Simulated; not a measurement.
Step 1 of the relaxation of Mo on the Si site in 6H silicon carbide, charge +2: positions (Å) and forces (eV/Å). All values below come from PBE, PAW (plane waves to 420 eV). 2×2×1 shifted k-points, no spin polarisation. The relaxation began from the geometry relaxed at this charge on fewer k-points. Other starts of this defect can end lower.

```
144
Lattice="9.2849 0.0000 0.0000 0.0000 10.7213 0.0000 0.0000 0.0000 15.1865" Properties=species:S:1:pos:R:3:forces:R:3 pbc="T T T"
Mo     0.0029     0.0257     7.5844   -0.0003   -0.2253    0.1237
Si     0.0028     0.0007    15.1781    0.0000    0.0336    0.0256
Si     0.0028     1.7877     2.5093    0.0019   -0.0482    0.0269
Si     0.0029     1.8003    12.6591    0.0020    0.0448    0.0252
Si     0.0028     3.5836     5.0475    0.0001   -0.0504    0.0313
Si     0.0027     3.5933    10.1398   -0.0008    0.0343    0.0360
Si     1.5590     0.8973     4.9919   -0.0068   -0.0415    0.0846
Si     1.6001     0.9357    10.1506    0.0052    0.0431    0.0220
Si     1.5612     2.7448     7.6081   -0.0217   -0.1215    0.0105
Si     1.5498     2.6832    15.1807    0.0044    0.0383    0.0254
Si     1.5509     4.4672     2.5220   -0.0028   -0.0415    0.0274
Si     1.5516     4.4746    12.6589    0.0030    0.0480    0.0377
C      0.0027    -0.0047     1.8993    0.0003    0.0668   -0.0305
C      0.0031     0.0189     9.5291   -0.0069   -0.0812    0.0573
C      0.0028     1.7875     4.4257   -0.0008    0.0663   -0.0540
C      0.0029     1.7907    14.5502   -0.0004   -0.0394   -0.0226
C      0.0028     3.5803     6.9550   -0.0010    0.0664    0.0009
C      0.0028     3.5855    12.0266   -0.0002   -0.0587   -0.0442
C      1.6269     0.9214     6.9401   -0.2618    0.2622   -0.1317
C      1.5496     0.9040    12.0271   -0.0011   -0.0580   -0.0347
C      1.5505     2.6768     1.9004    0.0051    0.0709   -0.0313
C      1.5527     2.7021     9.5007    0.0129   -0.0720   -0.0241
C      1.5489     4.4654     4.4273    0.0059    0.0715   -0.0395
C      1.5503     4.4714    14.5518    0.0033   -0.0379   -0.0189
Si     0.0028     5.3756     7.5961    0.0050   -0.0273    0.0241
Si     0.0029     5.3612    15.1806   -0.0002    0.0433    0.0326
Si     0.0029     7.1444     2.5134   -0.0004   -0.0469    0.0309
Si     0.0029     7.1440    12.6577   -0.0006    0.0621    0.0427
Si     0.0027     8.9307     4.9947   -0.0004   -0.0447    0.0387
Si     0.0026     8.8822    10.1459    0.0051    0.0836    0.0447
Si     1.5557     6.2545     5.0483   -0.0112   -0.0549    0.0127
Si     1.5531     6.2523    10.1359   -0.0032    0.0403    0.0375
Si     1.5903     8.0157     7.6049    0.0172    0.0245    0.0439
Si     1.5518     8.0399    15.1799   -0.0057    0.0337    0.0263
Si     1.5526     9.8236     2.5069    0.0015   -0.0493    0.0313
Si     1.5551     9.8317    12.6578   -0.0106    0.0419    0.0313
C      0.0028     5.3567     1.9022    0.0001    0.0579   -0.0329
C      0.0028     5.3745     9.4973   -0.0002   -0.0609   -0.0343
C      0.0030     7.1408     4.4255   -0.0017    0.0457   -0.0372
C      0.0029     7.1522    14.5496    0.0005   -0.0413   -0.0201
C      0.0026     8.8880     6.9415    0.0031   -0.0329   -0.0560
C      0.0028     8.9462    12.0231   -0.0002   -0.0615   -0.0255
C      1.5534     6.2540     6.9523   -0.0480    0.0074   -0.0172
C      1.5512     6.2635    12.0253    0.0022   -0.0563   -0.0400
C      1.5507     8.0343     1.9000    0.0031    0.0674   -0.0316
C      1.5544     8.0483     9.4983    0.0122   -0.0593   -0.0267
C      1.5536     9.8243     4.4214    0.0202    0.0518   -0.0477
C      1.5500     9.8311    14.5494    0.0035   -0.0362   -0.0218
Si     3.1411    -0.0197     7.6121    0.1425    0.0189    0.0067
Si     3.0988    -0.0001    15.1797   -0.0004    0.0388    0.0256
Si     3.0989     1.7868     2.5105   -0.0055   -0.0550    0.0235
Si     3.1038     1.8001    12.6605   -0.0018    0.0498    0.0373
Si     3.0974     3.5838     5.0469    0.0149   -0.0482    0.0429
Si     3.1064     3.5949    10.1369    0.0090    0.0487    0.0301
Si     4.6453     0.8929     5.0424   -0.0001   -0.0314    0.1090
Si     4.6451     0.9147    10.1415    0.0062    0.0268    0.0258
Si     4.6451     2.6968     7.5998    0.0029   -0.0360   -0.0216
Si     4.6454     2.6829    15.1784   -0.0004    0.0394    0.0289
Si     4.6453     4.4675     2.5235    0.0000   -0.0492    0.0307
Si     4.6453     4.4775    12.6592    0.0009    0.0446    0.0290
C      3.0986    -0.0041     1.8997    0.0063    0.0680   -0.0305
C      3.1030     0.0107     9.5043   -0.0009   -0.0578   -0.0508
C      3.1025     1.7920     4.4203    0.0398    0.0428   -0.0162
C      3.0968     1.7905    14.5513    0.0026   -0.0391   -0.0182
C      3.0994     3.5862     6.9515    0.1203    0.0475   -0.0095
C      3.0986     3.5854    12.0261   -0.0020   -0.0529   -0.0320
C      4.6454     0.9083     6.9539   -0.0003   -0.0885   -0.0394
C      4.6455     0.9038    12.0286   -0.0038   -0.0589   -0.0525
C      4.6454     2.6753     1.9008   -0.0008    0.0950   -0.0327
C      4.6450     2.6957     9.4988    0.0010   -0.0641   -0.0119
C      4.6452     4.4664     4.4284    0.0007    0.0591   -0.0552
C      4.6454     4.4715    14.5524   -0.0006   -0.0413   -0.0178
Si     3.1037     5.3744     7.5966    0.0227   -0.0851    0.0339
Si     3.0981     5.3615    15.1843   -0.0036    0.0368    0.0259
Si     3.0993     7.1445     2.5229   -0.0015   -0.0435    0.0249
Si     3.0994     7.1512    12.6588   -0.0023    0.0494    0.0371
Si     3.1041     8.9307     5.0472   -0.0005   -0.0472    0.0206
Si     3.1032     8.9388    10.1420    0.0056    0.0406    0.0311
Si     4.6454     6.2556     5.0521    0.0000   -0.0517    0.0326
Si     4.6452     6.2660    10.1341    0.0021    0.0322    0.0314
Si     4.6453     8.0355     7.5980    0.0018   -0.0670    0.0028
Si     4.6453     8.0402    15.1834   -0.0007    0.0352    0.0265
Si     4.6451     9.8243     2.5199   -0.0002   -0.0443    0.0333
Si     4.6451     9.8331    12.6597    0.0021    0.0453    0.0328
C      3.0979     5.3556     1.9035    0.0001    0.0677   -0.0300
C      3.0995     5.3765     9.4972    0.0129   -0.0687   -0.0412
C      3.0984     7.1460     4.4282    0.0023    0.0572   -0.0366
C      3.0983     7.1504    14.5519    0.0024   -0.0376   -0.0219
C      3.1036     8.9347     6.9552   -0.0247    0.0182    0.0089
C      3.0982     8.9430    12.0272    0.0033   -0.0554   -0.0398
C      4.6457     6.2550     6.9568   -0.0031    0.1028   -0.0529
C      4.6454     6.2648    12.0252   -0.0019   -0.0577   -0.0404
C      4.6453     8.0361     1.9028    0.0001    0.0655   -0.0315
C      4.6453     8.0556     9.4982   -0.0030   -0.0693   -0.0292
C      4.6450     9.8278     4.4279    0.0021    0.0484   -0.0546
C      4.6452     9.8304    14.5515   -0.0001   -0.0378   -0.0239
Si     6.1498    -0.0198     7.6123   -0.1453    0.0237    0.0028
Si     6.1916    -0.0001    15.1796    0.0010    0.0382    0.0267
Si     6.1919     1.7868     2.5106    0.0025   -0.0540    0.0210
Si     6.1869     1.8002    12.6605    0.0058    0.0490    0.0359
Si     6.1929     3.5839     5.0469   -0.0131   -0.0473    0.0434
Si     6.1836     3.5950    10.1367   -0.0031    0.0469    0.0306
Si     7.7315     0.8973     4.9920    0.0052   -0.0403    0.0828
Si     7.6899     0.9360    10.1508    0.0076    0.0400    0.0176
Si     7.7292     2.7447     7.6080    0.0205   -0.1208    0.0128
Si     7.7408     2.6832    15.1807   -0.0036    0.0382    0.0238
Si     7.7397     4.4673     2.5220    0.0035   -0.0410    0.0280
Si     7.7391     4.4747    12.6590   -0.0027    0.0481    0.0354
C      6.1916    -0.0041     1.8996   -0.0038    0.0681   -0.0306
C      6.1879     0.0107     9.5041   -0.0109   -0.0594   -0.0455
C      6.1880     1.7921     4.4202   -0.0378    0.0408   -0.0138
C      6.1940     1.7904    14.5511   -0.0047   -0.0382   -0.0166
C      6.1910     3.5862     6.9515   -0.1183    0.0464   -0.0091
C      6.1921     3.5855    12.0260   -0.0009   -0.0540   -0.0305
C      7.6637     0.9214     6.9399    0.2636    0.2629   -0.1298
C      7.7414     0.9039    12.0270   -0.0063   -0.0564   -0.0314
C      7.7401     2.6769     1.9002   -0.0059    0.0698   -0.0284
C      7.7376     2.7020     9.5007   -0.0133   -0.0696   -0.0260
C      7.7416     4.4656     4.4273   -0.0063    0.0697   -0.0389
C      7.7402     4.4715    14.5518   -0.0024   -0.0385   -0.0184
Si     6.1875     5.3744     7.5967   -0.0263   -0.0865    0.0316
Si     6.1925     5.3616    15.1844    0.0033    0.0371    0.0243
Si     6.1914     7.1446     2.5228    0.0020   -0.0431    0.0260
Si     6.1913     7.1513    12.6589    0.0036    0.0495    0.0357
Si     6.1862     8.9309     5.0471    0.0013   -0.0469    0.0200
Si     6.1869     8.9388    10.1421    0.0003    0.0429    0.0302
Si     7.7351     6.2547     5.0483    0.0107   -0.0555    0.0108
Si     7.7375     6.2524    10.1359    0.0035    0.0414    0.0387
Si     7.6999     8.0158     7.6050   -0.0134    0.0246    0.0422
Si     7.7388     8.0399    15.1799    0.0052    0.0344    0.0270
Si     7.7377     9.8236     2.5069   -0.0003   -0.0500    0.0316
Si     7.7353     9.8316    12.6578    0.0115    0.0421    0.0311
C      6.1927     5.3557     1.9036   -0.0007    0.0673   -0.0300
C      6.1912     5.3767     9.4971   -0.0153   -0.0699   -0.0405
C      6.1924     7.1461     4.4282   -0.0039    0.0562   -0.0370
C      6.1924     7.1503    14.5519   -0.0026   -0.0370   -0.0214
C      6.1870     8.9351     6.9550    0.0190    0.0107    0.0115
C      6.1922     8.9430    12.0273   -0.0043   -0.0552   -0.0395
C      7.7377     6.2543     6.9522    0.0412    0.0061   -0.0152
C      7.7395     6.2636    12.0253   -0.0030   -0.0570   -0.0392
C      7.7399     8.0344     1.9000   -0.0039    0.0671   -0.0329
C      7.7360     8.0487     9.4982   -0.0164   -0.0661   -0.0256
C      7.7366     9.8243     4.4214   -0.0176    0.0516   -0.0481
C      7.7404     9.8311    14.5495   -0.0026   -0.0363   -0.0224
```

The cell's energy here lies 0.025 eV above the relaxed end, reached after 3 steps.
